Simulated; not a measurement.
Take CdS in the wurtzite structure (space group P6_3mc, No. 186) as the base.

```
CELL_PARAMETERS angstrom
      4.19659     0.00000     0.00000
     -2.09830     3.63436     0.00000
      0.00000     0.00000     6.83017
ATOMIC_POSITIONS crystal
  Cd 0.33333 0.66667 0.99917
  Cd 0.66667 0.33333 0.49917
  S  0.33333 0.66667 0.37563
  S  0.66667 0.33333 0.87563
```

Cartesian axes are those of the cell as printed.

All numbers come from an electronic-structure code, PBE, PAW, cutoff 420 eV, no spin-orbit coupling, earlier PAW set.

Modification: a pure shear with ε_xy = ε_yx = -0.0184, atoms relaxed at fixed cell.

Q: Predict the stress tensor and what it implies for the stiffness.

A: Stress of the strained cell less that of the base (GPa, compression positive):
```
  -0.03    0.61    0.00
   0.61    0.01    0.00
   0.00    0.00   -0.03
```

Then −Δσ/γ with γ = 2ε = -0.0368 gives secant stiffness values (nonlinear terms included at this strain): C66 ≈ 17 GPa.

Stability against distortions was not tested.
